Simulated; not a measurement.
We look at the formation energy of Cs3AuS (anti-perovskite, Pm-3m) from the elements. Reaction: S (Fddd) + Au (fcc) + 3 Cs (bcc) → Cs3AuS (anti-perovskite). The sign is products less reactants. The value is per atom of the solid.

Cs3AuS (anti-perovskite, Pm-3m), 5 atoms in the cell; this is a cell whose start was taken from, or built on, an entry of a structure database, and that this text hasn't matched to a measured one, k-point mesh 8×8×8 on the run's own vectors.
```xyz
5
Lattice="6.5755 0.0000 0.0000 0.0000 6.5755 0.0000 0.0000 0.0000 6.5755" Properties=species:S:1:pos:R:3 pbc="T T T"
Cs     0.0000     3.2878     3.2878
Cs     3.2878     0.0000     3.2878
Cs     3.2878     3.2878     0.0000
Au     0.0000     0.0000     0.0000
S      3.2878     3.2878     3.2878
```

S (Fddd), 32 atoms in the cell, k-point mesh 4×4×4 on the run's own vectors. Conventional cell: a = 10.321 Å, b = 12.692 Å, c = 24.375 Å, α = β = γ = 90.00°.

Au (fcc, Fm-3m), 1 atom in the cell, k-point mesh 24×24×24 on the run's own vectors. Conventional cell: a = 4.1026 Å, b = 4.1026 Å, c = 4.1026 Å, α = 90.00°, β = 90.00°, γ = 90.00°.

Cs (bcc, Im-3m), 1 atom in the cell, k-point mesh 14×14×14 on the run's own vectors. Conventional cell: a = b = c = 6.040 Å, α = β = γ = 90.00°.

All numbers come from an electronic-structure code, plane waves with PAW, the program's default PAW set, cutoff 420 eV, 500 eV for r2SCAN. The structures are at rest with PBE+D3(BJ); other levels are single points on them. Neutral cells; Fermi-Dirac smearing of at most 0.10 eV in the solids, energies taken to zero width. The lattices are those relaxed with PBE+D3(BJ), so at other levels the solids can be strained, which adds to the spread. Larger cells are relaxed from a start prepared with the learned potential CHGNet, on a coarser mesh till forces fall under 0.03 eV/Å, which some starts already meet. A dispersion term (D3(BJ), or D4 for r2SCAN) was computed beside these levels and is taken off wherever the name lacks it. No zero-point or thermal terms. Cells are local rest points, mostly with their start's symmetry. Spin-orbit coupling is left out.

### Question
What value does PBE give?

### Answer
-0.63 eV/atom, for S (Fddd) + Au (fcc) + 3 Cs (bcc) → Cs3AuS (anti-perovskite).

### Question
How does the value move with the functional?

### Answer
| Method | value (eV/atom) | less PBE |
|---|---|---|
| r2SCAN | -0.70 | -0.07 |
| r2SCAN+D4 | -0.67 | -0.04 |

The levels shown span 0.07 eV/atom, from r2SCAN (-0.70) to PBE (-0.63).
